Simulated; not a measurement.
Consider a periodic stack without vacuum, bcc Mo (0 0 1) on zinc-blende InAs (0 0 1) (film strained to the substrate, started from cuts of the bulks and a machine-learned relaxation; slabs As5In6 and Mo12, which can lie off the formulas): substrate slab As5In6, film Mo12, surface cells [[1, 0], [1, 1]] and [[-1, 1], [-1, -1]], film strained by -2.2 and -2.2 %, outermost planes In/In and Mo/Mo as cut, which need not be the usual terminations and can put a slab off its formula. Its start:

```yaml
crystal:
  lattice:
    - [4.37394, 0.00000, 0.05402]
    - [0.00000, 4.37394, 0.04715]
    - [0.67093, -1.13207, 25.86863]
  atoms:
    - { symbol: As, position: [0.10994, 0.13790, 0.02436] }
    - { symbol: As, position: [0.99525, 0.58236, 0.31504] }
    - { symbol: As, position: [0.53227, 0.08355, 0.19353] }
    - { symbol: As, position: [0.18285, 0.55280, 0.60553] }
    - { symbol: As, position: [0.44255, 0.06247, 0.43491] }
    - { symbol: In, position: [0.04511, 0.91541, 0.14068] }
    - { symbol: In, position: [0.60059, 0.63362, 0.05048] }
    - { symbol: In, position: [0.95236, 0.09276, 0.37410] }
    - { symbol: In, position: [0.51005, 0.60963, 0.25593] }
    - { symbol: In, position: [0.69854, 0.05270, 0.57967] }
    - { symbol: In, position: [0.54038, 0.57096, 0.49012] }
    - { symbol: Mo, position: [0.16315, 0.57499, 0.71927] }
    - { symbol: Mo, position: [0.66499, 0.07550, 0.72056] }
    - { symbol: Mo, position: [0.17788, 0.06285, 0.65638] }
    - { symbol: Mo, position: [0.67386, 0.56561, 0.65646] }
    - { symbol: Mo, position: [0.14470, 0.59900, 0.84660] }
    - { symbol: Mo, position: [0.64463, 0.09888, 0.84661] }
    - { symbol: Mo, position: [0.15528, 0.08693, 0.78321] }
    - { symbol: Mo, position: [0.65503, 0.58687, 0.78317] }
    - { symbol: Mo, position: [0.11909, 0.62572, 0.97343] }
    - { symbol: Mo, position: [0.62072, 0.12111, 0.97365] }
    - { symbol: Mo, position: [0.13369, 0.11213, 0.91041] }
    - { symbol: Mo, position: [0.63347, 0.61075, 0.90941] }
```

The start was prepared with a machine-learned potential, and the result is one local minimum, with the in-plane cell held and forces under 0.04 eV/Å; the film can end far from its bulk form.

The numbers are results of PBE (plane waves to 420 eV, PAW), not measurements. Scalar-relativistic, without spin–orbit coupling; the runs are not spin-polarised; PBE gaps are too small against experiment. Its k-point mesh 7×7×1, Fermi–Dirac width 0.05 eV.

Predict the relaxed interface.

interface area: 19.1 Å²
period: 25.79 Å
heights between the nearest atoms of the two slabs at the two interfaces: 1.40 and 1.40 Å
As–Mo contacts across the interfaces within 1.22 times the sum of covalent radii: 10, mean 2.67 Å
In–Mo contacts across the interfaces within 1.22 times the sum of covalent radii: 8, mean 3.11 Å
